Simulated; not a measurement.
## Worked sum: formation energy of GaN (Pm-3n) from the elements

We look at the formation energy of GaN (Pm-3n) from the elements. Reaction: Ga (Cmce) + 1/2 N2 (gas) → GaN (Pm-3n). A negative value means that the right-hand side lies lower. The value is per atom of the solid.

GaN (Pm-3n), 12 atoms in the cell; this is a structure built by hand that this text hasn't matched to a measured one. Conventional cell: a = b = c = 5.5721 Å, α = β = γ = 90.00°.

Method: PAW, neutral cells at 0 K with nuclei at rest, on structures from PBE. The program runs with its PAW set soft_1. Other levels take these structures. The lattices are those relaxed with PBE, so at other levels the solids can be strained, which adds to the spread. A dispersion term (D3(BJ), or D4 for r2SCAN) was computed beside these levels and is taken off wherever the name lacks it.

Total energies of the cells in eV, at zero smearing width. They compare only within one column; the weights balance every element.

```tsv
cell	atoms	weight	r2SCAN	PBE+D3(BJ)
GaN (Pm-3n)	12	+1	-25056.18878	-25008.31598
Ga (Cmce)	4	−3/2	-15161.04051	-15133.24246
N2 (gas)	2	−3	-769.62317	-768.04477
```

r2SCAN: (-25056.18878) − 3/2 × (-15161.04051) − 3 × (-769.62317) = -5.759 eV; dividing by 12 atoms gives -0.48 eV/atom.

PBE+D3(BJ): (-25008.31598) − 3/2 × (-15133.24246) − 3 × (-768.04477) = -4.318 eV; dividing by 12 atoms gives -0.36 eV/atom.

What follows from the r2SCAN value: A formula unit of GaN has 2 atoms, so it forms with -0.4799 × 2 = -0.960 eV, or -92.6 kJ/mol at 96.485 kJ/mol per eV.
